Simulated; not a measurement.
Troubleshooting the program: a failed run on CaPdF6 (R-3, 8 atoms in the cell). The aim is a self-consistent single point with DFT, PBEsol, plane waves, default PAW files made with PBE.

Cell that was meant: a = 5.6838 Å, b = 5.6838 Å, c = 5.6838 Å, α = 54.04°, β = 54.04°, γ = 54.04°.

Part of the input:

Input:
```yaml
  pseudopotentials: { kind: paw }
scf:
  occupations: { method: fermi_dirac, width: 0.1 }
  max_iter: 3
output:
  forces: true
  eigenvalues: true
```

Output, abridged:

```
SCF iter   1: F=—  HF=-13504.560296 eV  |F-HF|=—  |Δ(HF+E_count)|=         —  Δρ=1.37e-2  dr2=1.23e-1  ethr=1.77e-3  ⟨swp⟩=6.6  Hψ=10174  notcnv=0
all-band conjugate gradients solve this SCF's bands
preconditioner: auto → Resta (q_TF=auto, 2.524 Å⁻¹)
SCF iter   2: F=—  HF=-13504.528037 eV  |F-HF|=—  |Δ(HF+E_count)|=   3.23e-2  Δρ=3.92e-3  dr2=1.36e-2  ethr=1.75e-4  ⟨swp⟩=5.4  Hψ=5943  notcnv=0
SCF iter   3: F=—  HF=-13504.525857 eV  |F-HF|=—  |Δ(HF+E_count)|=   2.18e-3  Δρ=1.22e-3  dr2=1.17e-3  ethr=1.95e-5  ⟨swp⟩=4.9  Hψ=5248  notcnv=0
Error: did not converge after 3 iterations: dr2 = 1.17e-3 (threshold 1.00e-7), under the density mixer `msr1`, which `scf.mixing.algorithm: auto` chose by the deck's other keys (type `scf.mixing.algorithm: msr1` to keep it); raise `scf.max_iter`, which need not help a stalled SCF, or adjust the mixing (`scf.mixing`) or, under a smearing, its width (`scf.occupations.width`, in either direction: another width is another result); this SCF holds its density and magnetisation to the symmetry operations that it keeps, and cannot end on a state that breaks one of them: if the state sought breaks one, re-run with `crystal.symmetry.detect: false`, without `crystal.symmetry.time_reversal: [...]
```

### Question
What caused this, and what should be changed?

### Answer
The fault is an iteration limit that is too low. The loop is cut before its threshold is met, so whatever is printed at the end is not self-consistent. To fix it, raise the limit, or leave it to the default. The run ended unconverged after 3 iterations.

An input that runs soundly differs in these lines (not the only fix; some lines may just follow from the change or write a value another way):
```diff
-  max_iter: 3
```

With that input, the run converged in 7 iterations: free energy E − TS (on the zero of these files) -13504.5259 eV; gap on the k-point mesh 2.34 eV; pressure 5.56 GPa; largest force (vector length) 0.556 eV/Å (DFT, PBEsol, plane waves, default PAW files made with PBE).

On the sound input: the starting cell comes from a database of published, mostly measured structures (it also holds non-ambient and calculated ones), without a prior relaxation at this level. Its lattice was rescaled by a random factor within 2.5 % of one. With a pressure of about 6 GPa the cell is away from its equilibrium volume at this level. The program's pressure includes its estimate of the finite-basis (Pulay) stress. Without the estimate this run gives 4.84 GPa.
